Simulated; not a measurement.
A structure of (W,Ta) alloy cell Ta7W (body-centred cubic start) off equilibrium:

```
CELL_PARAMETERS angstrom
      1.65061    -4.95333    -4.95349
      4.95332     1.65178     4.95332
     -4.95349    -4.95333     1.65061
ATOMIC_POSITIONS crystal
  Ta 0.87158 0.24391 0.87158
  Ta 0.93169 0.12355 0.43865
  Ta 0.43865 0.12355 0.93169
  W  0.50045 0.99881 0.50045
  Ta 0.74620 0.49778 0.74620
  Ta 0.81274 0.37500 0.31226
  Ta 0.31226 0.37500 0.81274
  Ta 0.37880 0.25222 0.37880
  W  0.62455 0.75119 0.62455
  Ta 0.68635 0.62645 0.19331
  Ta 0.99994 0.00004 0.99994
  Ta 0.19331 0.62645 0.68635
  Ta 0.25342 0.50609 0.25342
  Ta 0.56250 0.87500 0.06250
  Ta 0.06250 0.87500 0.56250
  Ta 0.12506 0.74996 0.12506
```

Method: PBE (plane waves to 420 eV, PAW). No spin–orbit coupling; the runs are not spin-polarised. Its k-point mesh 5×6×5, Fermi–Dirac width 0.05 eV.

Task: What forces act on the atoms (eV/Å, in the order given), and what is the pressure?

Result: 
```csv
atom,Fx,Fy,Fz
Ta1,-0.040,-0.174,-0.040
Ta2,0.236,0.001,-0.050
Ta3,-0.050,0.001,0.236
W4,-0.037,-0.061,-0.037
Ta5,-0.076,-0.003,-0.076
Ta6,0.201,0.000,-0.201
Ta7,-0.201,0.000,0.201
Ta8,0.076,0.003,0.076
W9,0.037,0.061,0.037
Ta10,0.050,-0.001,-0.236
Ta11,-0.045,-0.212,-0.045
Ta12,-0.236,-0.001,0.050
Ta13,0.040,0.174,0.040
Ta14,0.000,0.000,0.000
Ta15,0.000,0.000,0.000
Ta16,0.045,0.212,0.045
```

Pressure: -0.52 GPa.
